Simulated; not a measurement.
For AlB2-type NbB2, PBE-D3(BJ) (PAW) gives:

- lattice constant a = 3.084 Å
- lattice parameter c = 3.290 Å

Q: What does r²SCAN (PAW) give for the same quantities?

A: 
- lattice constant a: 3.103 Å (rises by 0.6 %)
- lattice parameter c: 3.321 Å (grows by 0.9 %)

Changes are worked out from the printed values.

Unless a cell is named, each level is at its own relaxed cell (PBE-D3(BJ) 9.03, r²SCAN 9.23 Å³/atom).

The program's density-functional and Hartree–Fock values are scalar-relativistic unless marked +SOC, with PAW data made under PBE.
